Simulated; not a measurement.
Cl on the 1x1 (0001) surface of hcp Co, ferromagnetic, one in a 2x1 cell, energies for each (10.8 Å²). Along the cell's short side the Cl atoms stand only 2.5 Å apart, in crowded rows that repel each other, so the energies are for this packing and bind far more weakly than a lone Cl would. Energies are against ½ Cl2(g), without zero-point or thermal terms; each row is named by its start.

These are PBE (plane waves to 420 eV, PAW) values and carry that method's errors.

Set-up: 9 atoms, 6.0 Å thick at the start under the adsorbate (thin: gaps and levels are the slab's own); mesh 7x14x1; 0.1 eV smearing; dipole correction on; 4 atoms held, the rest relaxed; each run with such symmetry as its start has; spin-polarised, no spin-orbit, no U, no dispersion correction.

A negative adsorption energy means that the adsorbate is more stable on the surface than in its reference. Starts that drift may end in the same place. Heights count from the host atoms within 0.3 Å of the top one.

| starting site | E_ads (eV) | height (Å) | nearest host atom (Å) | bonded to | Δ work function (eV) | lateral drift (Å) | moment (μB) |
|---|---|---|---|---|---|---|---|
| top Co | -0.86 | 2.30 | Co 2.25 | Co | 0.54 | 0.0 | 13.4 |
| hollow Co-Co-Co | -0.92 | 1.95 | Co 2.32 | 3 Co | -0.25 | 0.2 | 13.4 |
| hollow Co-Co-Co over Co at depth 2.0 Å | -0.93 | 1.90 | Co 2.34 | 3 Co | -0.35 | 0.1 | 13.4 |
| bridge Co-Co (span 2.5 Å) | -0.93 | 1.90 | Co 2.34 | 3 Co | -0.35 | 0.9 | 13.4 |
